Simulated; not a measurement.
## What uniaxial strain ε_yy = +3.25 % does to LiNbO3

Consider LiNbO3 in the ilmenite-type structure (space group R-3, No. 148), not the ferroelectric R3c phase of ordinary lithium niobate.

```yaml
crystal:
  lattice:
    - [2.59760, 1.49972, 4.72631]
    - [-2.59760, 1.49972, 4.72631]
    - [0.00000, -2.99945, 4.72631]
  atoms:
    - { symbol: Li, position: [0.35682, 0.35682, 0.35682] }
    - { symbol: Li, position: [0.64318, 0.64318, 0.64318] }
    - { symbol: Nb, position: [0.14446, 0.14446, 0.14446] }
    - { symbol: Nb, position: [0.85554, 0.85554, 0.85554] }
    - { symbol: O, position: [0.21570, 0.56109, 0.95688] }
    - { symbol: O, position: [0.78430, 0.43891, 0.04312] }
    - { symbol: O, position: [0.56109, 0.95688, 0.21570] }
    - { symbol: O, position: [0.43891, 0.04312, 0.78430] }
    - { symbol: O, position: [0.95688, 0.21570, 0.56109] }
    - { symbol: O, position: [0.04312, 0.78430, 0.43891] }
```

Cartesian axes are those of the cell as printed.

Now apply this change: uniaxial strain ε_yy = +3.25 %, all other strain components held at zero; the atoms relax in the strained cell.

Calculations: PBEsol (plane waves to 420 eV, PAW, no spin-orbit coupling). Settings: 8×8×8 k-points, 0.05 eV Fermi–Dirac smearing.

```tsv
quantity	base	changed	shift
shortest interatomic distance	1.886 Å	1.886 Å	0.000 Å
energy relative to the base (free energy F)	0 meV/atom	+7.5 meV/atom	+7.5 meV/atom
pressure (mean of the normal stresses, compression positive)	0.00 GPa	-3.41 GPa	-3.41 GPa
band gap (an upper bound: an edge found on the path is not a true extremum; the changed cell)	3.98 eV	3.85 eV	-0.13 eV
largest internal atomic displacement	–	0.049 Å	–
stress (xx, yy, zz, yz, xz, xy; compression positive)	–	(-3.23, -6.54, -0.47, 0.27, 0.21, -0.04) GPa	–
```

Whether these cells are dynamically stable was not tested.

The program is a code for electronic structure.
